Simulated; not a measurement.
PBE against r2SCAN: VBiO4, pressure 9 GPa

The reference is VBiO4 (space group I4_1/a, No. 88; a = 5.166 Å, c = 11.779 Å).

(Cell as relaxed with PBE.)

Levels (PAW, earlier PAW set): PBE (420 eV, spin-orbit coupling left out); r2SCAN (500 eV, without spin-orbit coupling).

Each level relaxes its own structure.

```
base                      PBE    r2SCAN
-------------------  --------  --------
volume per atom      13.10 Å³  12.70 Å³
lattice parameter a   5.166 Å   5.121 Å
band gap              2.26 eV   2.48 eV
```

It is then changed as follows: a hydrostatic pressure of 9 GPa.

| quantity | PBE | r2SCAN |
|---|---|---|
| c/a ratio | 2.256 | 2.249 |
| shortest interatomic distance | 1.724 Å | 1.712 Å |

PBE's c/a ratio lies 0.007 above r2SCAN's; PBE's shortest interatomic distance lies 0.012 Å above r2SCAN's (0.7 %). Neither level is exact; r2SCAN is the comparison here, not a measurement.

Spin-orbit coupling, missing from the scalar runs, can matter with Bi. Load acts through the strain it causes; cell and atoms are relaxed under it. No phonon test of stability was made. Competing high-pressure phases were not computed. Starting moments set on V died away for the base, as expected for V⁵⁺ with its empty d shell. The final runs are not spin-polarised.
